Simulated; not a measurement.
System: chalcopyrite LiInTe2. Method: RPBE (plane waves, PAW).

Settings: plane-wave cutoff 520 eV, 8×8×8 k mesh, Fermi–Dirac smearing 0.01 eV, scalar-relativistic PAW data made under PBE.

On both sides of the equilibrium volume: at 35.056 Å³/atom the pressure is 0.43 GPa and the direct gap at Γ 1.429 eV; at 36.487 Å³/atom they are -0.41 GPa and 1.347 eV. The fitted bulk modulus is 20.9 GPa.

Problem. Work out the volume deformation potential of this gap and its pressure coefficient, in two ways.

Solution. a_V = dE_g/d ln V = (1.347 − 1.429)/ln(36.487/35.056) = -2.05 eV. Since dP = −B d ln V, dE_g/dP = −a_V/B = 98 meV/GPa. Straight from the pressures: (1.429 − 1.347)/(0.43 − (-0.41)) = 98 meV/GPa. At this level and over this range the gap at Γ widens under pressure.

Spin–orbit coupling is not included; with these elements it can move the gap by several tenths of an eV or more.

Note: the cell is over a tenth larger than the published one (another phase or state, or a fault of the published cell, is possible); the bulk modulus comes from volumes at which shape and atoms were relaxed.
